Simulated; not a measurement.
# A computed series for Na: pressure series

Start from Na in the hcp (Mg type) structure (space group P6_3/mmc, No. 194; a = 3.718 Å, c = 6.075 Å).

Cell and atoms are relaxed at each pressure.

Calculations: PBEsol (plane waves to 420 eV, PAW, no spin-orbit coupling).

Notes on the quantities. enthalpy: H = E + PV relative to the base's energy.

```csv
case,shortest interatomic distance,enthalpy
base,3.718 Å,–
pressure −1 GPa,3.941 Å,-0.25 eV/atom
pressure 0.3 GPa,3.672 Å,+0.07 eV/atom
pressure 0.7 GPa,3.621 Å,+0.15 eV/atom
pressure 1.5 GPa,3.541 Å,+0.31 eV/atom
pressure 3 GPa,3.427 Å,+0.59 eV/atom
pressure 5 GPa,3.318 Å,+0.93 eV/atom
pressure 7.5 GPa,3.219 Å,+1.32 eV/atom
pressure 10 GPa,3.143 Å,+1.67 eV/atom
```

Load acts through the strain it causes; cell and atoms are relaxed under it. Whether these cells are dynamically stable was not tested. No other phases were tried under pressure. This is not the structure that Na has at room temperature and ambient pressure.

The program is a first-principles code.
